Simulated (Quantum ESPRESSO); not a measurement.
## A self-consistent single point of a (111) slab of NiSi2 (cut from a parent of space group no. 225; 6 atoms in the cell) with Quantum ESPRESSO

Method of the run: PBE, PSlibrary PAW (PBE) pseudopotentials (plane waves; Quantum ESPRESSO 7.5).

This input was run:

```fortran
&control
   calculation = 'scf',
   prefix = 'pwscf',
   outdir = './out',
   pseudo_dir = './',
   verbosity = 'high',
   tprnfor = .true.,
   tstress = .true.,
/
&system
   ibrav = 0,
   celldm(1) = 7.2073608824,
   nat = 6,
   ntyp = 2,
   ecutwfc = 50,
   ecutrho = 300,
   occupations = 'smearing',
   smearing = 'gaussian',
   degauss = 0.0073499,
/
&electrons
   conv_thr = 1.0d-10,
   mixing_beta = 0.4,
/
ATOMIC_SPECIES
Ni    58.6934  Ni.pbe-n-kjpaw_psl.1.0.0.UPF
Si    28.0850  Si.pbe-n-kjpaw_psl.1.0.0.UPF
ATOMIC_POSITIONS crystal
Ni    0.0000000000    0.0000000000    0.4166060000
Ni    0.3333333333    0.3333333333    0.5833940000
Si    0.6666666667    0.6666666667    0.3749110000
Si    0.3333333333    0.3333333333    0.4583020000
Si    0.0000000000    0.0000000000    0.5416980000
Si    0.6666666667    0.6666666667    0.6250890000
K_POINTS automatic
5 5 1  0 0 0
CELL_PARAMETERS alat
   1.0000000000     0.0000000000     0.0000000000
   0.5000000000     0.8660254038     0.0000000000
   0.0000000000     0.0000000000     4.8954460757
```

The program printed (abridged):

```
     file Ni.pbe-n-kjpaw_psl.1.0.0.UPF: wavefunction(s)  4S 3D renormalized
     file Si.pbe-n-kjpaw_psl.1.0.0.UPF: wavefunction(s)  3S 3P renormalized
     Message from routine setup:
     using ibrav=0 with symmetry is DISCOURAGED, use correct ibrav instead
     G-vector sticks info
     --------------------
     sticks:   dense  smooth     PW     G-vecs:    dense   smooth      PW
     Sum        1069     721    211               139335    75843   11767

     bravais-lattice index     =            0
     lattice parameter (alat)  =       7.2074  a.u.
     unit-cell volume          =    1587.2733 (a.u.)^3
     number of atoms/cell      =            6
     number of atomic types    =            2
     number of electrons       =        36.00
     number of Kohn-Sham states=           22
     kinetic-energy cutoff     =      50.0000  Ry
     charge density cutoff     =     300.0000  Ry
     scf convergence threshold =      1.0E-10
     mixing beta               =       0.4000
     number of iterations used =            8  plain     mixing
     Exchange-correlation= SLA  PW   PBX  PBC
                           (   1   4   3   4   0   0   0)

     crystal axes: (cart. coord. in units of alat)
               a(1) = (   1.000000   0.000000   0.000000 )
               a(2) = (   0.500000   0.866025   0.000000 )
               a(3) = (   0.000000   0.000000   4.895446 )

     reciprocal axes: (cart. coord. in units 2 pi/alat)
               b(1) = (  1.000000 -0.577350  0.000000 )
               b(2) = (  0.000000  1.154701  0.000000 )
               b(3) = (  0.000000  0.000000  0.204271 )

     ./Ni.pbe-n-kjpaw_psl.1.0.0.UPF
     Pseudo is Projector augmented-wave + core cor, Zval = 10.0
     Shape of augmentation charge: PSQ
     Using radial grid of 1195 points,  6 beta functions with:
     Q(r) pseudized with 0 coefficients

     ./Si.pbe-n-kjpaw_psl.1.0.0.UPF
   [... lines left out ...]
         1        Ni     tau(   1) = (  0.0000000  0.0000000  0.4166060  )
         2        Ni     tau(   2) = (  0.3333333  0.3333333  0.5833940  )
         3        Si     tau(   3) = (  0.6666667  0.6666667  0.3749110  )
         4        Si     tau(   4) = (  0.3333333  0.3333333  0.4583020  )
         5        Si     tau(   5) = (  0.0000000  0.0000000  0.5416980  )
         6        Si     tau(   6) = (  0.6666667  0.6666667  0.6250890  )

     number of k points=     5  Gaussian smearing, width (Ry)=  0.0073
                       cart. coord. in units 2pi/alat
        k(    1) = (   0.0000000   0.0000000   0.0000000), wk =   0.0800000
        k(    2) = (   0.0000000   0.2309401   0.0000000), wk =   0.4800000
        k(    3) = (   0.0000000   0.4618802   0.0000000), wk =   0.4800000
        k(    4) = (   0.2000000   0.3464102   0.0000000), wk =   0.4800000
        k(    5) = (   0.2000000  -0.5773503   0.0000000), wk =   0.4800000

     Dense  grid:   139335 G-vectors     FFT dimensions: (  45,  45, 200)

     Smooth grid:    75843 G-vectors     FFT dimensions: (  36,  36, 160)

     Initial potential from superposition of free atoms

     starting charge      35.9973, renormalised to      36.0000

     negative rho (up, down):  2.089E-04 0.000E+00
     Self-consistent Calculation

     iteration #  1     ecut=    50.00 Ry     beta= 0.40
     Davidson diagonalization with overlap

---- Real-time Memory Report at c_bands before calling an iterative solver
           492 MiB given to the printing process from OS
           113 MiB allocation reported by mallinfo(arena+hblkhd)
------------------
     ethr =  1.00E-02,  avg # of iterations =  2.4

     negative rho (up, down):  1.930E-04 0.000E+00

     total energy              =    -557.70581328 Ry
     estimated scf accuracy    <       1.35599873 Ry

     iteration #  2     ecut=    50.00 Ry     beta= 0.40
     Davidson diagonalization with overlap

---- Real-time Memory Report at c_bands before calling an iterative solver
           557 MiB given to the printing process from OS
           169 MiB allocation reported by mallinfo(arena+hblkhd)
------------------
     ethr =  3.77E-03,  avg # of iterations =  3.6

     negative rho (up, down):  1.658E-04 0.000E+00

     total energy              =    -557.39680618 Ry
   [... lines left out ...]
     estimated scf accuracy    <       0.06221989 Ry

   [... 13 blocks of this kind left out ...]

     iteration # 17     ecut=    50.00 Ry     beta= 0.40
     Davidson diagonalization with overlap

---- Real-time Memory Report at c_bands before calling an iterative solver
           574 MiB given to the printing process from OS
           188 MiB allocation reported by mallinfo(arena+hblkhd)
------------------
     ethr =  1.10E-12,  avg # of iterations =  5.8

     negative rho (up, down):  2.755E-04 0.000E+00

     total energy              =    -558.34605472 Ry
     estimated scf accuracy    <          3.7E-10 Ry

     iteration # 18     ecut=    50.00 Ry     beta= 0.40
     Davidson diagonalization with overlap

---- Real-time Memory Report at c_bands before calling an iterative solver
           574 MiB given to the printing process from OS
           188 MiB allocation reported by mallinfo(arena+hblkhd)
------------------
     ethr =  1.02E-12,  avg # of iterations =  1.8

     negative rho (up, down):  2.755E-04 0.000E+00
     End of self-consistent calculation

          k = 0.0000 0.0000 0.0000 (  9481 PWs)   bands (ev):

   -11.9871 -10.0170  -6.7513  -3.6765  -3.6765  -3.4318  -3.4318  -3.3490
    -2.6289  -2.0622  -2.0622  -1.8656  -1.8656  -1.2765   0.9506   0.9506
     1.8915   2.3662   2.7257   2.7257   3.6164   3.6194

     occupation numbers
     1.0000   1.0000   1.0000   1.0000   1.0000   1.0000   1.0000   1.0000
     1.0000   1.0000   1.0000   1.0000   1.0000   1.0000   0.5369   0.5369
     0.0000   0.0000   0.0000   0.0000   0.0000   0.0000

          k = 0.0000 0.2309 0.0000 (  9442 PWs)   bands (ev):

   -11.4686  -9.5020  -6.5221  -4.9128  -3.9466  -3.6081  -3.1469  -2.8648
    -2.6178  -2.2115  -2.1820  -1.8557  -1.8227  -1.4783  -0.6892  -0.1407
     0.1056   1.2628   1.7278   1.8904   3.2722   4.2069

     occupation numbers
     1.0000   1.0000   1.0000   1.0000   1.0000   1.0000   1.0000   1.0000
     1.0000   1.0000   1.0000   1.0000   1.0000   1.0000   1.0000   1.0000
     1.0000   0.0000   0.0000   0.0000   0.0000   0.0000

   [... 3 blocks of this kind left out ...]

     the Fermi energy is     0.9571 ev

!    total energy              =    -558.34605472 Ry
     estimated scf accuracy    <          5.2E-12 Ry
     smearing contrib. (-TS)   =      -0.00165028 Ry
     internal energy E=F+TS    =    -558.34440445 Ry

     The total energy is F=E-TS. E is the sum of the following terms:
     one-electron contribution =   -1046.55835552 Ry
     hartree contribution      =     548.05500696 Ry
     xc contribution           =    -108.10879197 Ry
     ewald contribution        =     360.73891451 Ry
     one-center paw contrib.   =    -312.47117841 Ry
      -> PAW hartree energy AE =     185.25874459 Ry
      -> PAW hartree energy PS =    -184.56949158 Ry
      -> PAW xc energy AE      =    -418.56045037 Ry
      -> PAW xc energy PS      =     105.40001895 Ry
      -> total E_H with PAW    =     548.74425997 Ry
      -> total E_XC with PAW   =    -421.26922340 Ry

     convergence has been achieved in  18 iterations

     negative rho (up, down):  2.755E-04 0.000E+00

     Forces acting on atoms (cartesian axes, Ry/au):

     atom    1 type  1   force =     0.00000000   -0.00000000    0.00242254
     atom    2 type  1   force =     0.00000000    0.00000000   -0.00242254
     atom    3 type  2   force =     0.00000000    0.00000000    0.00803475
     atom    4 type  2   force =     0.00000000    0.00000000   -0.01383479
     atom    5 type  2   force =     0.00000000    0.00000000    0.01383479
     atom    6 type  2   force =    -0.00000000   -0.00000000   -0.00803475

     Total force =     0.022883     Total SCF correction =     0.000001

     negative rho (up, down):  2.755E-04 0.000E+00
          total   stress  (Ry/bohr**3)                   (kbar)     P=       -7.70
  -0.00006025   0.00000000   0.00000000           -8.86        0.00        0.00
   0.00000000  -0.00006025   0.00000000            0.00       -8.86        0.00
   0.00000000  -0.00000000  -0.00003648            0.00       -0.00       -5.37

   JOB DONE.
```

The run converged in 18 iterations.

The starting cell has typed, rounded lattice constants, without a prior relaxation at this level. The slab is cut from that crystal, and its faces are unrelaxed. Its lattice was rescaled by up to half a per cent. Spin polarisation is off.

Cost on one core of a shared machine: roughly 90 s.
